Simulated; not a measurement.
Data:

```xyz
2
Lattice="0.0000 2.5646 2.5518 2.5646 0.0000 2.5518 2.5646 2.5646 0.0000" Properties=species:S:1:pos:R:3 pbc="T T T"
Mg     0.0000     0.0000     0.0000
S      2.5646     2.5646     2.5518
```

No spin polarisation.

Calculations: LDA (PAW; 420 eV plane waves; spin-orbit coupling left out). Γ-centred 11×11×11 mesh, Fermi–Dirac width 0.05 eV.

Question: Predict the electron mass and stress.

Answer: 
* **Electron mass**: 0.52 mₑ along k, 0.29 mₑ across (at M of the tetragonal cell, which is the rock salt X point on the z axis)
* **Stress (xx, yy, zz, yz, xz, xy; compression positive)**: (0.21, 0.21, 0.84, 0.00, 0.00, 0.00) GPa

The levels and masses belong to the bands next to the band gap. The cells carry an imposed strain or load. Effective masses come from finite differences of ±0.01 Å⁻¹. Along k means along the line from Γ to the band edge. Stability against distortions was not tested. The cell was made from MgS in the rock salt structure (space group Fm-3m, No. 225) by this change: uniaxial strain ε_zz = −0.50 %.
